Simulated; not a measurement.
Start from ZnAu in the CsCl type structure (space group Pm-3m, No. 221; a = 3.1868 Å; relaxed with 0.1 eV smearing). Axes: x, y, z lie along the cube axes.

Method: PBE, spin-orbit coupling left out.

Strains are applied to the cell and any free atomic positions relax; under biaxial strain the out-of-plane vector relaxes too.

One change was made to it. Results:

The pressure (mean of the normal stresses, compression positive) goes from zero to -2.8 GPa; the volume per atom grows by 0.473 Å³, from 16.18 Å³ to 16.66 Å³; the energy rises by 11 meV/atom.

Name the change that was made.
(A) biaxial strain −1.25 %, plane normal [111], relaxed out of plane
(B) biaxial strain −1.67 %, plane normal [111], relaxed out of plane
(C) biaxial strain +0.83 %, plane normal [111], relaxed out of plane
(D) biaxial strain +0.42 %, plane normal [111], relaxed out of plane
(E) biaxial strain +2.50 %, plane normal [111], relaxed out of plane

E, biaxial strain +2.50 %, plane normal [111], relaxed out of plane. For comparison, the energy relative to the base in the other runs: biaxial strain −1.25 %, plane normal [111], relaxed out of plane gives +2.9 meV/atom; biaxial strain +0.83 %, plane normal [111], relaxed out of plane gives +1.3 meV/atom; biaxial strain −1.67 %, plane normal [111], relaxed out of plane gives +5.1 meV/atom; biaxial strain +0.42 %, plane normal [111], relaxed out of plane gives +0.3 meV/atom.

No phonon test of stability was made.
